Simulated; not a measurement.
# F on the 1x1 (11-20) surface of corundum (cut with top plane 3 O), one in a 1x1 cell, started at the site 'over Al at depth 1.0 Å'

Host crystal: corundum, with a band gap (PBE, scalar-relativistic without spin-orbit coupling).

Calculation: PBE (plane waves to 420 eV, PAW).

Set-up: 31 atoms, 6.6 Å thick at the start under the adsorbate (thin: gaps and levels are the slab's own); mesh 4x3x1; 0.01 eV smearing; dipole correction on; 13 atoms held, the rest relaxed; no symmetry held; spin-polarised, ending with about 1.0 μB a cell; orders that need a larger cell were not tried, no spin-orbit, no U, no dispersion correction. At the end it is bonded to Al. In PBE this state lies 0.03 eV over the lowest of the starts that converged ('top Al').

```
Property                                                                                                                                                                        Result
----------------------------------------------------------------------------------------------------  --------------------------------------------------------------------------------
energy of the end state, in which the adsorbate broke or entered a bond of the host, against ½ F2(g)                                                                    -53.5 kcal/mol
gap of the slab on its k-mesh                                                                                                                                                  0.09 eV
highest filled level below the top vacuum level                                                                                                                                7.57 eV
change of the step from the bottom to the top vacuum level, against the clean slab                                                                                             0.69 eV
energy released by relaxation                                                                                                                                                  2.50 eV
height of the binding atom over the mean of the host atoms within 0.3 Å of the top one                                                                                         1.212 Å
magnetic moment of the cell                                                                                                                                                    1.00 μB
largest move of a host atom                                                                                                                                                     0.78 Å
caution                                                                                               the clean host was not checked against rearrangement in a larger or rattled cell
note                                                                                                                   in the relaxation the adsorbate left its starting site by 1.2 Å
cost                                                                                                                                                      very roughly 40 core-minutes
```

A negative adsorption energy means that the adsorbate is more stable on the surface than in its reference.
